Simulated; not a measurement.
# A self-consistent single point of LiH (Fm-3m, 2 atoms in the cell) with the unnamed code

Level of theory: HSE06, PAW files made with PBE (plane waves; the unnamed code).

The input file:

Unnamed-code input:
```yaml
# LiH
crystal:
  lattice:
    - [0.000000, 2.049194, 2.049194]
    - [2.049194, 0.000000, 2.049194]
    - [2.049194, 2.049194, 0.000000]
  atoms:
    - { symbol: Li, position_ang: [0.000000, 0.000000, 0.000000] }
    - { symbol: H, position_ang: [2.049194, 2.049194, 2.049194] }
basis:
  ecutwfc: 420.0
kpoints:
  mp_grid:
    grid: [9, 9, 9]
hamiltonian:
  xc: hse06
  pseudopotentials:
    paw: { folder: ./paw }
    kind: paw
scf:
  occupations:
    method: fixed
output:
  forces: true
  eigenvalues: true
  stress: true
```

Log, with long lists cut:

```
WARN output.stress: scf.convergence.dr2_threshold = 1e-7 eV (the SCF's general default) is looser than the 2e-10 eV advised for a printed stress (1e-10 eV for …
WARN output.stress: scf.exx.energy_threshold = 1e-6 eV is looser than the 2e-8 eV advised for a stress under a hybrid functional (1e-8 eV for each atom of the …
WARN dft: RAYON_NUM_THREADS=1 ignored (pool sized by the plan → 1); use --threads N
Pseudopotentials: kind: paw
Pseudopotential: Li, paw, valence charge 3
Pseudopotential: H, paw, valence charge 1
davidson cushion auto → on  (no smearing: the cushion is to keep the highest requested band from converging to the state above it …
Crystal: 2 atoms, lattice volume = 17.210 Å³
Basis set: ecut = 420 eV, 331 PW (Γ), exchange–correlation on 40×40×40 points (8 copies of the dense FFT grid, shifted against one another)
Bands: 6, of which v1, the nominal top of the filled ones, is band 2 counted from 1 (1 counted from 0)
Symmetry: 48 space group operations
Space group: Fm-3m (ITA 225), of the structure as read, at distance tolerance 2.6e-5 Å
k-points: 35 of 729
Initial density: superposition of atomic densities (chi_scale 0.1, normalization cell, long waves kept (reshape's long-wave potential 0.00 eV rms))
Initial wavefunctions: pseudopotential atomic-orbital guess
Eigensolver: davidson
Functional: x = pbe(κ = 0.804, μ = 0.2195149727645171), c = pbe(β = 0.06672455060314922), warm-up for x = pbe(κ = 0.804, μ = 0.2195149727645171) + 0.25 (exact − pbe) at short range (hse, ω = 0.20786987370883472 Å⁻¹), c = pbe(β = [...]
   [... inner SCF lines left out ...]
SCF 1 stopped early in 3 iterations: F = -221.384239 eV  dr2 = 2.26e-4
Functional: x = pbe(κ = 0.804, μ = 0.2195149727645171) + 0.25 (exact − pbe) at short range (hse, ω = 0.20786987370883472 Å⁻¹), c = pbe(β = 0.06672455060314922); HSE06 as pw.x's `hse` composes it (authors' and Libxc's form: `xc: wpbeh`)
Exchange kernel: α = 0.2500, screened, ω = 0.2079 Å⁻¹, Wigner–Seitz truncation, v(0) = 1046.8519 eV·Å³, q-mesh 9×9×9, nearest image of the exchange supercell L = 26.08 Å, pair-density grid 12×12×12, without the augmentation charges, whose exchange [...]
SCF 2 stopped early in 6 iterations: F = -221.527206 eV  dr2 = 2.12e-7
hybrid outer 1: dexx = +7.197e-4 eV, tail = 1.42e-6 eV
Exchange kernel: α = 0.2500, screened, ω = 0.2079 Å⁻¹, Wigner–Seitz truncation, v(0) = 1046.8519 eV·Å³, q-mesh 9×9×9, nearest image of the exchange supercell L = 26.08 Å, pair-density grid 12×12×12, without the augmentation charges, whose exchange [...]
SCF 3 converged in 2 iterations: F = -221.527214 eV  dr2 = 1.33e-9
hybrid outer 2: dexx = +5.883e-9 eV, tail = 2.95e-9 eV, Δε = 1.36e-3 eV (about 8.63e-5 eV left of the loop's levels)
hybrid SCF converged: 2 outer / 8 inner (+3 warm-up), last move |dexx| = 5.88e-9 eV, tail = 2.95e-9 eV
Stability not checked (fock_operator)
Free energy (F): -221.527214 eV
Frozen-core exchange: fock
Harris-Foulkes:  -221.527214 eV  (|F-HF|=1.85e-9)
Internal energy: -221.527214 eV  (E = F + TS)
E sigma→0 (E₀):  -221.527214 eV
Fermi energy:    -0.375011 eV
--- Per-component energies (eV) ---
  E_band       = -100.665902
  E_kinetic    = 29.787530
  E_local      = -134.034188  (includes V_loc(G=0)·N_el)
  E_nonlocal   = -19.102875
  E_hartree    = 36.790078
  E_xc         = -14.959921
  E_vxc        = -19.098205  (∫ρ·V_xc dr)
  E_exx        = -13.145534  (= α·E_x^exact, valence–valence)
  E_paw        = -14.831119  (= ΣΔE_a)
  E_vpaw       = -5.506824  (= ΣTr[D̂ρ^β])
  E_aug_tail   = -0.000551  (compensation charges beyond the density's cutoff)
  E_ewald      = -92.030633
  E_smearing   = -0.000000  (= −TS)
  E_closure    = 0.000000  (closes the sum)
  Σ components = -221.527214   (vs F -221.527214, Δ=-2.84e-14)
--- Forces (eV/Å), atoms counted from 1 ---
  atom   1  Li     0.00000000    -0.00000000     0.00000000
  atom   2  H      0.00000000    -0.00000000     0.00000000
  max |Σ_I F_I| component: 1.84e-30 eV/Å
--- Stress (GPa, compression-positive) ---
       -2.676611      -0.000000      -0.000000
        0.000000      -2.676611       0.000000
        0.000000      -0.000000      -2.676611
  P = ⅓ Tr σ = -2.6766 GPa (-26.766 kbar)
  The stress holds the Pulay correction. Without it, at fixed plane waves, as pw.x and ABINIT print it: P = -2.7496 GPa
--- Band table (eV; the first three rows and the last of 35) ---
  k-point 0: bands = ["-47.6599", "-6.1055", "16.7289", "18.5096", "18.5096", "18.5096"]
  k-point 1: bands = ["-47.6552", "-5.8608", "14.9142", "17.3753", "18.0434", "18.0434"]
  k-point 2: bands = ["-47.6435", "-5.1514", "11.2370", "16.0261", "17.3772", "17.3772"]
  k-point 34: bands = ["-47.6098", "-0.7987", "5.8845", "6.6448", "12.3974", "18.1261"]
```

The run converged, with 11 iterations in all over 3 SCF loops.

The starting cell comes from a database of computed structures (which also holds hypothetical and non-ambient phases and stackings), without a prior relaxation at this level. Its lattice was rescaled by a random factor within 2.5 % of one. The unnamed code's pressure includes its estimate of the finite-basis (Pulay) stress. Another mesh or the band path of this cell gives a smaller gap than the levels on this 9×9×9 mesh, so a gap read from them is not converged in the mesh.
